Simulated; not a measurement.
Starting structure for F on the 1x1 (111) surface of fcc Pd, one in a 2x2 cell, started at the site 'bridge Pd-Pd (span 2.8 Å)'.

```xyz
17
Lattice="5.5772 0.0000 0.0000 -2.7886 4.8300 0.0000 0.0000 0.0000 26.0000" Properties=species:S:1:pos:R:3 pbc="T T T"
Pd     0.0000     1.6100     9.5922
Pd    -1.3943     4.0250     9.5922
Pd     2.7886     1.6100     9.5922
Pd     1.3943     4.0250     9.5922
Pd     1.3943     0.8050    11.8697
Pd     0.0000     3.2200    11.8697
Pd     4.1829     0.8050    11.8697
Pd     2.7886     3.2200    11.8697
Pd     0.0000     0.0000    14.1303
Pd    -1.3943     2.4150    14.1303
Pd     2.7886     0.0000    14.1303
Pd     1.3943     2.4150    14.1303
Pd     0.0000     1.6100    16.4078
Pd    -1.3943     4.0250    16.4078
Pd     2.7886     1.6100    16.4078
Pd     1.3943     4.0250    16.4078
F      0.6972     0.4025    17.8479
```

These are PBE (plane waves to 420 eV, PAW) values and carry that method's errors.

Slab: 17 atoms, 6.8 Å thick at the start under the adsorbate (thin: gaps and levels are the slab's own); k 6x6x1, smearing 0.1 eV, dipole-corrected; 8 atoms held, the rest relaxed; symmetry of the start imposed; no spin, no spin-orbit, no U, no dispersion correction. Held atoms (counted from 1): 1, 2, 3, 4, 5, 6, 7, 8.

Task: Which atoms move most when this structure relaxes, how far, and what energy is gained?

Result: the energy falls by 0.33 eV. At the end it is bonded to 3 Pd. In PBE it is, or lies within 0.03 eV of, the lowest of the starts that converged. Moves over a fifth of the largest (Å, atoms counted from 1):

```
atom    Δx    Δy    Δz
----  ----  ----  ----
F17   0.69  0.40  0.10
```

Path of the relaxation:

```
step  E − E_final (eV)  largest force component (eV/Å)
----  ----------------  ------------------------------
1                0.334                           2.293
2                0.117                           0.845
4                0.039                           0.073
5                0.020                           0.066
7                0.000                           0.026
8                0.000                           0.026
11               0.000                           0.001
12               0.000                           0.001
```
